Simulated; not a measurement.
The reference is KNbO$_{3}$ (space group P4mm, No. 99; a = 3.975 Å, c = 4.108 Å). Axes: x, y, z lie along a, b, c of the conventional cell.

The values are results of an electronic-structure code, r2SCAN, PAW, cutoff 500 eV, no spin-orbit coupling, not measurements.

It is then changed as follows: every lattice vector is stretched by 1.63 %, atoms relaxed at fixed cell.

Question: Predict the stress tensor and what it implies for the stiffness.

Answer: Stress of the strained cell less that of the base (GPa, compression positive):
```
  -7.83    0.00    0.00
   0.00   -7.83    0.00
   0.00    0.00   -3.77
```

Then B = −ΔP/(ΔV/V₀) with ΔV/V₀ = 0.0497 gives secant stiffness values (nonlinear terms included at this strain): B (at held cell shape, above the free-shape value) ≈ 130 GPa.

As a check, the harmonic strain energy −½ V₀ Δσ:ε is 13 meV/atom; the computed energy rise is 14 meV/atom.

No phonon test of stability was made. This is not the structure that KNbO3 has at room temperature and ambient pressure.
